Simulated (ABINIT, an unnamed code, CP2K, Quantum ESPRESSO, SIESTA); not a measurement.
KAlO3 (Pm-3m, 5 atoms in the cell) computed with different codes at matched settings

Self-consistent single point.

```yaml
crystal:
  lattice:
    - [3.88673, 0.00000, 0.00000]
    - [0.00000, 3.88673, 0.00000]
    - [0.00000, 0.00000, 3.88673]
  atoms:
    - { symbol: K, position: [0.00000, 0.00000, 0.00000] }
    - { symbol: Al, position: [0.50000, 0.50000, 0.50000] }
    - { symbol: O, position: [0.50000, 0.50000, 0.00000] }
    - { symbol: O, position: [0.00000, 0.50000, 0.50000] }
    - { symbol: O, position: [0.50000, 0.00000, 0.50000] }
```

All programs got the same cell, k-point mesh and kind of occupations (in the unnamed code's words: kpoints.mp_grid.grid = 9 9 9; scf.occupations.method = fermi_dirac; scf.occupations.width = 0.1 eV); potentials, basis and cutoffs are each program's usual ones.

```csv
code,model,pressure (GPa),k-points,cutoff
Quantum ESPRESSO,"PBEsol, GBRV 1.5 ultrasoft (PBESOL) pseudopotentials",-7.56,35,40 Ry
CP2K,"PBEsol, GPW, DZVP-MOLOPT-PBE-GTH basis, GTH-PBE potentials (POTENTIAL_UZH)",-5.48,365,grid 500 Ry
unnamed code,"PBEsol, PAW files made with PBE",-7.59,35,default
SIESTA,"GGA PBEsol, numerical atomic orbitals TZP, PseudoDojo PBEsol standard norm-conserving potentials (rewritten from UPF to PSML)",-6.22,365,grid 350 Ry
ABINIT,"PBEsol, PAW (JTH v2.0 PBE PAW, files made for PBE)",-6.88,35,48 Ry
```

No clean gap comes from Quantum ESPRESSO, CP2K, the unnamed code, SIESTA and ABINIT: levels at the Fermi energy touch, overlap or are partly filled at this smearing.

The spread over the programs that give each value: pressure within 2.11 GPa.

The starting cell comes from a database of computed structures (which also holds hypothetical and non-ambient phases and stackings), without a prior relaxation at this level. Its lattice was rescaled by a random factor within 2.5 % of one. On the unnamed code's run: In the base run, with a pressure of about -7 GPa the cell is away from its equilibrium volume at this level. The run gives no clean gap (levels at the Fermi energy touch, overlap or are partly filled at this smearing), which alone does not show that the compound is a metal.

Question: Why do the programs differ, and what cannot be compared?

Answer: Differences of this kind can come from the potentials, where these differ, and from what each basis and cutoff leave unconverged. The zero of total energies and Fermi levels follows the potentials and each program's conventions, so they are not compared here. CP2K and SIESTA use small atom-centred bases, whose incompleteness enters pressures, forces and empty levels differently from a plane-wave cutoff. The unnamed code's pressure is given at a fixed set of plane waves, as the other plane-wave codes print theirs; with its correction for the finite basis it is -7.19 GPa (the shift of 0.39 GPa shows how far the cutoff is from converged). The programs reduce the same mesh by symmetry to different extents, which changes the work and not the result. In the pressure, CP2K (by 2.08) and SIESTA (by 1.33) lie more than 1 GPa from the median of the plane-wave programs.

Left out of this page: GPAW and FLEUR (not drawn, or without a comparable value).

Keys are those of the unnamed code.
